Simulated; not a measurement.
Base system: K in the bcc (W type) structure (space group Im-3m, No. 229; a = 5.212 Å).

One thing is altered: cell and atoms relaxed at a pressure of 3 GPa.

Levels (PAW): PBEsol (420 eV, no spin-orbit coupling); r2SCAN (500 eV, without spin-orbit coupling).

The geometry is relaxed with PBEsol.

- PBEsol pressure = 3.0 GPa

Q: What does r2SCAN give at this geometry for the pressure?

A: The pressure grows by 0.8 GPa to 3.8 GPa.

Single points use the geometry relaxed with PBEsol. Their cutoffs differ, which shifts pressures a little. Load acts through the strain it causes; cell and atoms are relaxed under it. No phonon test of stability was made.
